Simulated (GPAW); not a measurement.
Input and output of a self-consistent single point for Ga₂H₂Sr (P-3m1, 5 atoms in the cell) (GPAW).

Computed with r2SCAN, GPAW PAW datasets PBE (gpaw-data 1.0.1) (plane waves; GPAW).

```xyz
5
Lattice="4.3932 0.0000 0.0000 -2.1966 3.8046 0.0000 0.0000 0.0000 4.6990" Properties=species:S:1:pos:R:3 pbc="T T T"
Ga     0.0000     2.5364     2.1879
Ga     2.1966     1.2682     2.5111
H      0.0000     2.5364     0.5014
H      2.1966     1.2682     4.1976
Sr     0.0000     0.0000     0.0000
```

Reference input (self-consistent single point, DFT LDA (Perdew-Wang 92), plane waves, GPAW PAW datasets LDA (gpaw-data 1.0.1)): mode = pw; ecut = 800 eV; xc = LDA; kpts = 6 6 5; mesh shift (steps) = 0 0 0; occupations.name = methfessel-paxton; occupations.width = 0.1 eV; occupations.order = 1; nbands = -13; symmetry.symmorphic = false; symmetry.tolerance = 0.0005; maxiter = 150. This run's input differs from it in these lines:

```diff
@@ -16,3 +16,3 @@
 calc = GPAW(mode=PW(800),
-            xc='LDA',
+            xc='MGGA_X_R2SCAN+MGGA_C_R2SCAN',
             kpts={'size': (6, 6, 5), 'gamma': True},
```

Its files differ too (potentials: GPAW PAW datasets PBE (gpaw-data 1.0.1)).

Output (repeated stretches shortened):

```
     iter     time        total  log10-change:
                         energy   eigst   dens
iter:   1 --:--:--   -45.873054
iter:   2 --:--:--   -42.678987   -1.52  -0.99
iter:   3 --:--:--   -42.708465   -3.08  -0.96
iter:   4 --:--:--   -42.373464   -1.70  -0.95
iter:   5 --:--:--   -42.376230   -3.05  -1.52
iter:   6 --:--:--   -42.449727   -2.53  -1.58
iter:   7 --:--:--   -42.396083   -2.85  -1.77
iter:   8 --:--:--   -42.396443   -4.36  -2.55
iter:   9 --:--:--   -42.396380c  -4.95  -2.49
iter:  10 --:--:--   -42.395981c  -4.93  -2.55
iter:  11 --:--:--   -42.395963c  -6.22  -2.84
iter:  12 --:--:--   -42.395795c  -5.62  -2.84
iter:  13 --:--:--   -42.395783c  -5.90  -3.22
iter:  14 --:--:--   -42.395782c  -6.44  -3.52
iter:  15 --:--:--   -42.395782c  -7.71c -3.67
iter:  16 --:--:--   -42.395782c  -7.79c -3.88
iter:  17 --:--:--   -42.395782c  -8.44c -4.19c
Converged after 17 iterations.

Dipole moment: (0.000000, -0.000000, 0.000000) |e|*Ang

Energy contributions relative to reference atoms: (reference = -192291.093390)

Kinetic:        +32.468396
Potential:      -25.602104
External:        +0.000000
XC:             -48.935979
Entropy (-ST):   -0.000268
Local:           -0.325916
SIC:             +0.000000
--------------------------
Free energy:    -42.395872
Extrapolated:   -42.395782

Showing only first 2 kpts
 Kpt  Band  Eigenvalues  Occupancy
  0     7      5.29196    2.00000
  0     8      5.29200    2.00000
  0     9      6.12621    0.00081
  0    10      9.55353    0.00000

  1     7      5.52081    2.00000
  1     8      5.52086    2.00000
  1     9      6.61129   -0.00000
  1    10      8.50882   -0.00000

Fermi level: 6.04221

No gap
   [... lines left out ...]
Energy (eV): -42.395782

Forces in eV/Ang:
  0 Ga   -0.00000   -0.00000    0.11519
  1 Ga   -0.00000    0.00000   -0.11519
  2 H     0.00000    0.00000   -0.18782
  3 H     0.00000   -0.00000    0.18782
  4 Sr   -0.00000    0.00000    0.00000

Stress tensor:
     0.001446     0.000000     0.000000
     0.000000     0.001446    -0.000000
     0.000000    -0.000000    -0.009709
Stress (GPa, Voigt): [ 0.2317  0.2317 -1.5555 -0.      0.      0.    ]
```

The run converged in 17 iterations. The reference atoms are those of the PBE datasets, not r2SCAN atoms, so the total of -42.40 eV is no binding energy and can't be compared with the LDA run's total. GPAW prints stress with tension positive. Against the reference run the pressure goes from -2.79 to 0.36 GPa and the largest force goes from 0.336 to 0.188 eV/Å.

The starting cell comes from a database of published, mostly measured structures (it also holds non-ambient and calculated ones), without a prior relaxation at this level.

Cost on one core of a shared machine: roughly 2 min.
